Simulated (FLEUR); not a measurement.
Input and output of a self-consistent single point for CaCo₂Ge₂ (I4/mmm, 5 atoms in the cell) (FLEUR).

Computed with LDA (Vosko-Wilk-Nusair), all-electron FLAPW (FLEUR), scalar-relativistic valence with spin-orbit coupling in second variation (FLEUR).

```xyz
5
Lattice="-2.0046 2.0046 5.2281 2.0046 -2.0046 5.2281 2.0046 2.0046 -5.2281" Properties=species:S:1:pos:R:3 pbc="T T T"
Ca     0.0000     0.0000     0.0000
Co     2.0046     0.0000     2.6140
Co     0.0000     2.0046     2.6140
Ge     0.0000     0.0000     3.8384
Ge     0.0000     0.0000     6.6177
```

Reference input (self-consistent single point, DFT, LDA (Vosko-Wilk-Nusair), all-electron FLAPW (FLEUR), scalar-relativistic valence): Kmax = 3.9 1/bohr; GmaxXC = 11.7 1/bohr; xcFunctional = vwn; jspins = 1; l_soc = F; mode = hist; fermiSmearingEnergy = 0.00183747 Htr; mesh (inpgen div1-3) = 7 7 7; inpgen gamma flag = false; Gmax = 11.7 1/bohr; numbands = 0; maxIterBroyd = 15. This run's input differs from it in these lines:

```diff
@@ -19,2 +19,3 @@
 &kpt div1=7 div2=7 div3=7 /
+&soc 0.0 0.0 /
 &end /
@@ -32,5 +33,5 @@
       <magnetism jspins="1"/>
-      <soc l_soc="F" theta="0.0" phi="0.0" spav="F"/>
+      <soc l_soc="T" theta="0.0" phi="0.0" spav="F"/>
       <expertModes spex="0" secvar="F"/>
-      <geometryOptimization l_f="T" forcealpha="1.0" forcemix="BFGS" epsdisp="0.00001" epsforce="0.00001"/>
+      <geometryOptimization l_f="F" forcealpha="1.0" forcemix="BFGS" epsdisp="0.00001" epsforce="0.00001"/>
       <ldaU l_linMix="F" mixParam="0.05" spinf="1.0"/>
```

Output, abridged:

```
 Iteration:     1   Distance:      24.70761245 me/bohr^3
 Iteration:     2   Distance:      11.35156791 me/bohr^3
 Iteration:     3   Distance:       9.16104045 me/bohr^3
 Iteration:     4   Distance:       5.98843693 me/bohr^3
 Iteration:     5   Distance:       3.47735529 me/bohr^3
   [... 15 lines left out ...]
 Iteration:    21   Distance:       0.00006496 me/bohr^3
 Iteration:    22   Distance:       0.00001375 me/bohr^3
 Iteration:    23   Distance:       0.00001470 me/bohr^3
 Iteration:    24   Distance:       0.00000720 me/bohr^3
 Run finished successfully
 Stop message:
   all done

[file out, last iteration]
             iter=     24
[...]
          total density-effective poten   -1.2188460145E+04
          total charge density-energy d   -3.0290395581E+02
 Updated energy parameters for spin:           1
[...]
 fermi energy and band-weighting factors:
   [... 23 lines left out ...]

[...]
FERMIE:
          first approx. to ef    (T=0)  :   0.288892 htr   (energy of the highest occ. eigenvalue)
          number of occ. states  (T=0)  :       3539
          first approx. to seigv (T=0)  : -68.745476 htr
          sum of weights of occ. states :  68.005831
          sum of semicore charge        :   0.000000 e
FERHIS:  Fermi-Energy by histogram:
          bandgap                     :   0.000000 htr
   [... lines left out ...]
          charge neutrality (T=0)     :   0.011662    (zero if the highest occ. eigenvalue is "entirely" occupied)
     EF_NEWTON:  Adjust Fermi-Energy by Newton-Method.
 Direct bandgap for spin            1 :    1.2811131352280902E-002  Htr
 ---->    free energy=                     -7653.5807530605 htr
   [... lines left out ...]
 TOTAL FORCE FOR ATOM TYPE=  3  X=  0.000   Y=  0.000   Z=  7.254
                       FX_TOT= 0.000000 FY_TOT= 0.000000 FZ_TOT=-0.462443
No new postions, force convergence required= 0.00001; max force distance= 0.00000
---->    distance of charge densities for spin  1                 it=   24:     0.000007 me/bohr**3
GENERALIZED ANDERSON MIXING: alpha=   0.05000 History-length=9
     ******* it= 24  is completed********
```

The run converged in 24 iterations. It was non-magnetic (jspins = 1); no magnetic order on Co was tried.

The starting cell comes from a database of computed structures (which also holds hypothetical and non-ambient phases and stackings), without a prior relaxation at this level. Its lattice was rescaled by a random factor within 2.5 % of one. Values depend on the basis (sphere radii, cutoffs, local orbitals), which need not be converged. The log's line on a gap gives a spacing of levels on this mesh, which the program prints for metals too. With l_f="F" the full forces aren't calculated, so the log's line on a total force holds only part of the terms and isn't the force on the atom.

Cost on one core of a shared machine: roughly 6 min.
